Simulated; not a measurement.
Cell and atoms of amorphous Si30N44Ti3:

```xyz
77
Lattice="9.4143 -0.1156 -0.1238 -0.1156 9.6489 -0.0903 -0.1238 -0.0903 9.5988" Properties=species:S:1:pos:R:3 pbc="T T T"
Si     7.0732     9.4206     6.9980
Si     7.3894     4.4748     4.7084
Si     0.2458     6.0242     0.2338
Si     7.7254     2.9171     7.2374
Si     4.8934     7.9016     5.7283
Si     0.6131     8.5240     6.1952
Si     5.3885     9.2589     3.2516
Si     3.5580     3.4114     7.3089
Si     0.9577     1.6169     7.6798
Si     1.4893     3.5725     1.2769
Si     6.9929     5.7954     1.8531
Si     8.4972     2.0389     0.4023
Si     5.8087     7.4785     8.9833
Si     4.3283     7.5701     1.1404
Si     5.7445     3.3115     9.4862
Si     5.9171     0.4939     0.4789
Si     2.9397     5.4064     3.1133
Si     8.4434     7.0631     7.9312
Si     3.2309     1.5735    -0.0148
Si     0.4709     3.3422     3.4941
Si     5.7576     5.3229     7.2056
Si     3.0146     7.8018     3.6337
Si     5.7400     2.0271     5.3113
Si     2.7402     6.1417     6.1933
Si     0.7270     9.3411     0.1472
Si     7.5249     7.6740     4.4642
Si     3.0092     8.4100     7.9556
Si     5.4602     3.6691     2.8949
Si     0.9107     4.4309     7.8670
Si     8.2721    -0.0888     2.2111
N      7.1537     8.8581     3.2355
N      4.8368     9.2352     1.5746
N      4.5239     6.2784     6.3300
N      6.9604     4.3163     6.3840
N      6.7544     6.5001     8.0080
N      2.4242     9.3372     3.9029
N      6.5185     3.1063     4.0932
N      2.5547     2.2328     1.3921
N     -0.0475     2.8892     1.8216
N      9.2335     7.5362     4.6986
N      3.9423     9.0749     6.6041
N      5.0147     0.9059     4.2820
N      1.4074     4.7013     0.0137
N      4.0627     7.4567     8.9990
N      4.9792     1.8804     0.0832
N      3.0645     6.9089     2.1048
N      7.3911     0.9844     1.2647
N      8.6212     8.5547     7.0998
N      2.3275     6.3864     4.4688
N      9.1444     5.5243     7.9532
N      1.3979     0.4659     6.4775
N      5.9859     6.9250     1.0401
N      9.0517     4.3207     4.3706
N      4.6859     7.8540     4.0105
N      8.6983     5.8460     1.5840
N      4.8891     4.1878     8.2386
N      7.1795     6.0135     3.7360
N      2.5091     2.3366     8.2006
N      2.3050     9.4760     9.2154
N      7.3583     2.9197     8.9493
N      0.3463     9.4816     1.8767
N      4.2465     2.4902     6.0601
N     -0.0016     7.6527     9.4656
N      1.3303     2.0791     4.1734
N      6.2040     4.1956     1.4544
N      4.1440     4.3754     3.4375
N      2.3533     4.6425     6.9051
N      0.0450     3.0373     7.2670
N      1.8593     7.4711     6.9567
N      1.4941     4.6019     2.7108
N      0.0331     1.0722     9.1152
N      6.5370     8.2974     5.7717
N      7.0204     1.4586     6.4920
N      6.2760     9.1238     8.6044
Ti     0.1195     6.0595     3.5709
Ti     3.1911     0.8206     5.5368
Ti     1.8160     1.0042     2.8368
```

Computed with PBE, scalar-relativistic without spin-orbit coupling (plane waves to 420 eV, PAW).

The cell was made by melting and quenching with the CHGNet potential and then relaxed with DFT. N atoms were pushed apart under 1.9 Å during the dynamics, to hinder bonds among them. The hot cell started wider than the set density and was brought back towards it in steps. It is the lowest in DFT energy of 2 quenches. It is a model cell: composition and starting density were chosen by hand, and all elements were melted together. No dispersion term was used. Its density started from a set value of 3.05 and ended at 3.05 g/cm³. The simulated quench (nominally 300 K/ps over its main leg) is rapid and tends to freeze in more defects than a deposited or slowly cooled glass has. Values belong to this one cell and scatter from quench to quench. The volume was held where the preparation left it and the shape relaxed, at a PBE pressure of 0.3 GPa.

Cut-offs for bonds: Si-Si 2.60 Å, Si-N 2.04 Å, Si-Ti 2.78 Å, N-N 1.70 Å, N-Ti 2.54 Å, Ti-Ti 3.12 Å. Two cations that share two anions don't count as bonded, nor two that share one unless they lie closer than Si-Si 2.38 Å, Si-Ti 2.71 Å, Ti-Ti 3.04 Å.

Give the coordination numbers, mean bond lengths and angles.


```yaml
Mean coordination of Si by anions: 3.93 (2 with 3, 28 with 4)
Mean coordination of N: 3.02 (2 with 2, 39 with 3, 3 with 4)
Mean coordination of Ti by anions: 5.00 (1 with 4, 1 with 5, 1 with 6); 2 close contacts or bonds to cations besides
Mean Si-N bond: 1.753 Å (spread 0.048 Å, 118 counted)
Mean N-Ti bond: 2.069 Å (spread 0.161 Å, 15 counted)
Mean Ti-Ti close contact: 3.036 Å (spread 0.000 Å, 1 counted)
Bond angle at Si: mean 109.6°, spread 10.4°
Bond angle at N: mean 116.0°, spread 15.1°
Bond angle at Ti: mean 101.7°, spread 29.6°
```

Which atoms depart from the most common coordination of their element, if close contacts between cations are counted too (which gives 6 for Ti)?

Si28 has 3 (N66 1.59 Å, N37 1.69 Å, N65 1.70 Å); Si30 has 3 (N31 1.66 Å, N61 1.66 Å, N47 1.68 Å); N49 has 4 (Si17 1.78 Å, Si22 1.78 Å, Si24 1.79 Å, Ti75 2.41 Å); N57 has 4 (Si2 1.83 Å, Si26 1.85 Å, Si11 1.90 Å, Ti75 2.37 Å); N64 has 2 (Si20 1.67 Å, Ti77 1.78 Å; Ti76 at 2.63 Å just beyond); N66 has 2 (Si28 1.59 Å, Si17 1.62 Å); N70 has 4 (Si17 1.70 Å, Si10 1.77 Å, Si20 1.80 Å, Ti75 2.18 Å); Ti77 has 5, four N and one Ti contact (N64 1.78 Å, N36 1.90 Å, N61 1.99 Å, N38 2.04 Å, Ti76 3.04 Å).
